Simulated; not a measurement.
**Tl₃VSe₄ (space group I-43m, No. 217; a cell from a computed database, its experimental status unchecked)**

Space group I-43m (No. 217); a = b = c = 7.826 Å, α = β = γ = 90.00°

```json
[
 {"atom": "V", "site": "2a", "symmetry": "-43m", "x": "0.0000", "y": "0.0000", "z": "0.0000"},
 {"atom": "Tl", "site": "6b", "symmetry": "-42.m", "x": "0.0000", "y": "0.0000", "z": "0.5000"},
 {"atom": "Se", "site": "8c", "symmetry": ".3m", "x": "0.3316", "y": "0.3316", "z": "0.3316"}
]
```
(The calculation used a cell of 8 atoms; values per cell refer to that cell.)

Method: r2SCAN (PAW; 500 eV plane waves; no spin-orbit coupling), earlier PAW set. k-mesh 6×6×6 (Γ-centred); smearing 0.05 eV (Fermi–Dirac).

```json
{
  "volume_per_atom": "29.96 Å³",
  "density": "6.79 g/cm³",
  "band_gap": "1.82 eV, indirect, H → N",
  "Lowest conduction-band minima above the VBM": "N along ⟨110⟩ 1.82 eV; a point along ⟨100⟩, about 0.3 Å⁻¹ from Γ 2.00 eV",
  "total_energy": "-7402.023 eV/atom (σ→0; compares only within this code and set-up)"
}
```

With Tl present, leaving out spin-orbit coupling can change the band edges. Whether these cells are dynamically stable was not tested. Starting moments died away, wholly or in part, for the base; another magnetic solution may exist. The final runs are not spin-polarised.
